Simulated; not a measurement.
Symmetric slabs, relaxed from ideal cuts in 1x1 cells, of silicides: work function (eV) by functional, in the program (plane waves, PAW). All structures are PBE's; the other columns are single points with references at the same level. No spin-orbit coupling, Hubbard U or dispersion. The rows are a random draw from the class, without slabs that broke up, higher cuts of a face and adsorbates that left their site.

```tsv
system	PBE (eV)	r2SCAN (eV)
C54 TiSi2 (001) (cut with 2 Si + Ti on top), ideal cut with outer spacing 2.14 Å	3.71	3.70
C49 TiSi2 (101) (cut with 4 Si + 2 Ti on top), ideal cut with outer spacing 1.26 Å	4.21	?
tetragonal WSi2 (100) (cut with 2 Si + W on top), ideal cut with outer spacing 1.61 Å	4.94	5.03
MnP-type NiSi (110) (cut with Si on top), ideal cut with outer spacing 0.48 Å	4.68	4.75
MnP-type NiSi (111) (cut with Ni on top), ideal cut with outer spacing 0.74 Å	4.69	4.74
C49 TiSi2 (110) (cut with Ti on top), ideal cut with outer spacing 0.50 Å	3.43	3.40
fluorite-type CoSi2 (111) (cut with Si on top), ideal cut with outer spacing 0.77 Å	4.99	5.15
C54 TiSi2 (111) (cut with Ti on top), ideal cut with outer spacing 0.33 Å	3.30	3.29
```

**Question.** Fit a straight line y = a·x + b by least squares to the 7 complete rows (x: PBE (eV); y: r2SCAN (eV)).

**Answer.** the means are x̄ = 4.2486 and ȳ = 4.2943; Σ(x − x̄)² = 3.2687 and Σ(x − x̄)(y − ȳ) = 3.5412, so a = 1.083 and b = ȳ − a·x̄ = -0.309. The largest residual is 0.052.

**Question.** What does the line predict for the withheld row, C49 TiSi2 (101) (cut with 4 Si + 2 Ti on top), ideal cut with outer spacing 1.26 Å, and what did the calculation give?

**Answer.** the line gives 4.25; the calculation gave 4.25, a miss of 0.00, of the size of the fitted rows' scatter and rounding.

The program is a quantum-chemistry and plane-wave code.
